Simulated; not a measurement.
Cell and atoms of liquid or glassy (it is in mid-quench) B₂₆Li₆O₄₂: The frame is taken from the quench, at a set temperature of 1232 K (mean kinetic temperature of the ramp that ends there 1281 K), run with the CHGNet potential and a short-range wall. O atoms were pushed apart under 1.9 Å during the dynamics, to hinder bonds among them. The volume is set by the preparation, not predicted. It is a model cell: composition and starting density were chosen by hand, and all elements were melted together. The stretch lasted under a few ps.

```yaml
crystal:
  lattice:
    - [9.54719, 0.00000, 0.00000]
    - [0.00000, 9.54719, 0.00000]
    - [0.00000, 0.00000, 9.54719]
  atoms:
    - { symbol: B, position: [0.70434, 0.94384, 0.61556] }
    - { symbol: B, position: [0.63857, 0.95098, 0.19418] }
    - { symbol: B, position: [0.51450, 0.36316, 0.56978] }
    - { symbol: B, position: [0.14894, 0.13281, 0.67479] }
    - { symbol: B, position: [0.95577, 0.78582, 0.40085] }
    - { symbol: B, position: [0.67966, 0.31758, 0.08613] }
    - { symbol: B, position: [0.31184, 0.06223, 0.83452] }
    - { symbol: B, position: [0.37648, 0.90277, 0.34961] }
    - { symbol: B, position: [0.89001, 0.56786, 0.26950] }
    - { symbol: B, position: [0.31934, 0.15216, 0.26246] }
    - { symbol: B, position: [0.71971, 0.19713, 0.64074] }
    - { symbol: B, position: [0.74961, 0.73586, 0.10796] }
    - { symbol: B, position: [0.55883, 0.77094, 0.48767] }
    - { symbol: B, position: [0.10967, 0.67334, 0.55888] }
    - { symbol: B, position: [0.84423, 0.03643, 0.33518] }
    - { symbol: B, position: [0.89568, 0.19275, 0.00459] }
    - { symbol: B, position: [0.75005, 0.64204, 0.88175] }
    - { symbol: B, position: [0.87234, 0.34035, 0.19739] }
    - { symbol: B, position: [0.27967, 0.26622, 0.49128] }
    - { symbol: B, position: [0.01373, 0.55075, 0.78492] }
    - { symbol: B, position: [0.45047, 0.07824, 0.04587] }
    - { symbol: B, position: [0.34267, 0.54743, 0.06697] }
    - { symbol: B, position: [0.90318, 0.06920, 0.76591] }
    - { symbol: B, position: [0.54586, 0.50161, 0.93369] }
    - { symbol: B, position: [0.44575, 0.66085, 0.28898] }
    - { symbol: B, position: [0.30036, 0.50254, 0.57902] }
    - { symbol: Li, position: [0.22892, 0.37929, 0.91106] }
    - { symbol: Li, position: [0.02949, 0.47361, 0.07121] }
    - { symbol: Li, position: [0.57196, 0.16331, 0.32621] }
    - { symbol: Li, position: [0.93500, 0.78834, 0.73283] }
    - { symbol: Li, position: [0.24911, 0.92088, 0.62094] }
    - { symbol: Li, position: [0.02800, 0.22691, 0.43579] }
    - { symbol: O, position: [0.85829, 0.14846, 0.41259] }
    - { symbol: O, position: [0.73269, 0.34332, 0.22007] }
    - { symbol: O, position: [0.20817, 0.14700, 0.54477] }
    - { symbol: O, position: [0.00932, 0.61255, 0.63065] }
    - { symbol: O, position: [0.37140, 0.78035, 0.27356] }
    - { symbol: O, position: [0.54345, 0.65247, 0.39890] }
    - { symbol: O, position: [0.44910, 0.86229, 0.48064] }
    - { symbol: O, position: [0.09726, 0.46826, 0.83763] }
    - { symbol: O, position: [0.76490, 0.25699, 0.98277] }
    - { symbol: O, position: [0.80822, 0.94710, 0.73075] }
    - { symbol: O, position: [0.42287, 0.57126, 0.94817] }
    - { symbol: O, position: [0.30745, 0.00756, 0.29444] }
    - { symbol: O, position: [0.53590, 0.96490, 0.09464] }
    - { symbol: O, position: [0.66004, 0.32842, 0.60120] }
    - { symbol: O, position: [0.88963, 0.65746, 0.39529] }
    - { symbol: O, position: [0.08002, 0.78231, 0.47496] }
    - { symbol: O, position: [0.45630, 0.48638, 0.59559] }
    - { symbol: O, position: [0.22134, 0.18999, 0.78095] }
    - { symbol: O, position: [0.39169, 0.11809, 0.91765] }
    - { symbol: O, position: [0.43487, 0.25805, 0.49069] }
    - { symbol: O, position: [0.24026, 0.23727, 0.35132] }
    - { symbol: O, position: [0.64780, 0.55218, 0.83564] }
    - { symbol: O, position: [0.89504, 0.63311, 0.86629] }
    - { symbol: O, position: [0.91668, 0.90843, 0.34276] }
    - { symbol: O, position: [0.69129, 0.80694, 0.55478] }
    - { symbol: O, position: [0.25569, 0.63671, 0.56571] }
    - { symbol: O, position: [0.71776, 0.04482, 0.24231] }
    - { symbol: O, position: [0.71162, 0.75461, 0.97077] }
    - { symbol: O, position: [0.84291, 0.62278, 0.13593] }
    - { symbol: O, position: [0.04606, 0.03093, 0.70111] }
    - { symbol: O, position: [0.95307, 0.43509, 0.28334] }
    - { symbol: O, position: [0.92541, 0.07499, 0.91883] }
    - { symbol: O, position: [0.68800, 0.81759, 0.21282] }
    - { symbol: O, position: [0.81665, 0.18809, 0.73628] }
    - { symbol: O, position: [0.32553, 0.93695, 0.80614] }
    - { symbol: O, position: [0.39965, 0.54718, 0.21423] }
    - { symbol: O, position: [0.21851, 0.39831, 0.54791] }
    - { symbol: O, position: [0.21754, 0.50131, 0.06891] }
    - { symbol: O, position: [0.41640, 0.19981, 0.15764] }
    - { symbol: O, position: [0.97208, 0.26960, 0.11094] }
    - { symbol: O, position: [0.57383, 0.40574, 0.03348] }
    - { symbol: O, position: [0.63911, 0.07807, 0.57507] }
```

All values below come from PBE, scalar-relativistic without spin-orbit coupling (plane waves to 420 eV, PAW). Sampling: the zone centre alone; Fermi-Dirac width 0.1 eV; no spin polarisation.

### Question
What static pressure (without the ions' kinetic part) does the frame have on this sampling and cutoff?

### Answer
0.20 GPa

### Question
Give the forces on the atoms.

### Answer

```tsv
atom	Fx	Fy	Fz
B1	1.18	1.38	1.64
B2	-0.82	-4.59	-3.56
B3	1.57	-3.39	-1.47
B4	-0.12	-0.72	0.45
B5	-0.30	0.21	-0.12
B6	-0.09	2.54	-3.60
B7	-5.06	0.55	-4.66
B8	1.17	-5.05	0.94
B9	-0.31	2.89	2.31
B10	-0.57	1.40	1.51
B11	-3.78	0.61	-2.61
B12	-0.90	0.43	0.33
B13	1.23	-1.26	-1.67
B14	3.37	-1.63	-0.15
B15	-0.56	-0.51	1.03
B16	-0.61	-1.76	-2.37
B17	0.29	-0.13	0.20
B18	3.47	-0.21	2.38
B19	1.53	0.38	-0.27
B20	-3.47	2.94	-2.25
B21	-0.06	1.35	0.54
B22	0.45	-0.27	3.57
B23	-0.93	-1.47	0.76
B24	0.99	1.85	-0.67
B25	-0.63	-1.77	0.71
B26	3.49	1.05	-0.47
Li27	0.73	-0.82	0.11
Li28	1.15	0.45	-0.66
Li29	0.17	0.94	1.11
Li30	-0.41	0.45	0.04
Li31	0.53	-0.41	0.11
Li32	0.55	0.08	-0.04
O33	1.11	-0.06	-0.79
O34	-0.85	-0.84	-1.03
O35	-2.25	-2.25	2.43
O36	-1.35	-0.99	4.37
O37	-0.79	1.52	-1.49
O38	0.94	0.87	0.61
O39	-1.19	3.84	0.03
O40	-0.12	-1.11	0.15
O41	-1.29	-0.39	1.61
O42	-0.79	-1.20	-2.29
O43	0.29	0.07	-0.66
O44	0.18	2.31	-0.25
O45	-2.46	2.81	-1.47
O46	-1.46	-0.10	0.31
O47	-0.03	-1.72	-3.58
O48	0.47	1.72	-0.47
O49	-2.70	0.99	1.16
O50	0.61	-0.57	1.68
O51	8.08	4.51	10.62
O52	0.93	1.41	1.56
O53	0.36	0.84	-5.55
O54	0.23	-0.46	1.02
O55	1.19	-1.04	-2.28
O56	-0.47	1.05	-0.60
O57	-2.70	1.29	0.08
O58	-1.62	1.44	0.61
O59	2.47	4.52	2.32
O60	0.24	-0.68	0.57
O61	0.52	-1.08	2.50
O62	-1.29	1.35	-0.92
O63	-1.91	1.22	-1.30
O64	0.87	2.42	2.93
O65	0.73	-2.37	-0.86
O66	2.16	1.03	-1.00
O67	-1.70	-4.64	-3.20
O68	1.88	1.26	-1.07
O69	-0.63	-2.69	-0.73
O70	-2.27	-0.80	-0.67
O71	-0.61	-3.37	0.14
O72	-1.93	-1.08	-0.54
O73	1.32	-2.30	1.27
O74	2.59	-2.24	1.63
```
(forces in eV/Å)
